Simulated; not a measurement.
Interstitial H across 3 hosts. All values below come from PBE, PAW (plane waves to 420 eV). Charged cells are image-corrected; levels hold to tenths of an eV, spin–orbit coupling is left out, only levels at least 0.1 eV inside the gap count (those within 0.2 eV of an edge may still be shallow), and each defect is the lowest state found from one start.

```
host                           site at the start    sites, k-points  gap (eV)  localised charge states  levels above the VBM (eV)
---------------  -------------------------------  -----------------  --------  -----------------------  -------------------------
rock-salt LiF            void with 4F4Li nearest  64, 2×2×2 shifted      8.83                +1, 0, −1               (+1/−1) 5.33
monoclinic HfO2      void with 3O nearest, no. 1  96, 2×2×2 shifted      4.04                       +1        none; +1 throughout
wurtzite GaN     bond centre of Ga and N, 1.98 Å  96, 2×2×2 shifted      1.71                       +1        none; +1 throughout
```

The lowest level as a share of the gap: rock-salt LiF: 5.33 / 8.83 = 0.60. No level was found in monoclinic HfO2 or wurtzite GaN from these starts, where H stays bonded to one O or N in every charge state. H⁻ usually prefers sites near the metal atoms, which these runs don't cover. So "+1 throughout" holds for the bonded sites only, and a (+1/−1) level in the gap isn't ruled out.
